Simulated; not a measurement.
Base system: CsPbCl3 in the cubic perovskite structure (space group Pm-3m, No. 221; a = 5.619 Å).

Levels (PAW): PBEsol (420 eV, no spin-orbit coupling); r2SCAN (500 eV, without spin-orbit coupling).

The geometry is relaxed with PBEsol.

| Quantity | Result |
|---|---|
| PBEsol band gap | 1.83 eV |
| PBEsol gap character | direct at R |
| PBEsol pressure | 0.00 GPa |

What does r2SCAN give at this geometry for the band gap, gap character and pressure?

The band gap rises by 0.492 eV to 2.33 eV; the gap character is still direct at R; the pressure goes from zero to 0.77 GPa.

Single points use the geometry relaxed with PBEsol. Their cutoffs differ, which shifts pressures a little. Spin-orbit coupling, missing from the scalar runs, can matter with Pb. No phonon test of stability was made. Many cubic perovskites are stable only at high temperature; tilts and polar distortions were not tested. This is not the structure that CsPbCl3 has at room temperature and ambient pressure.
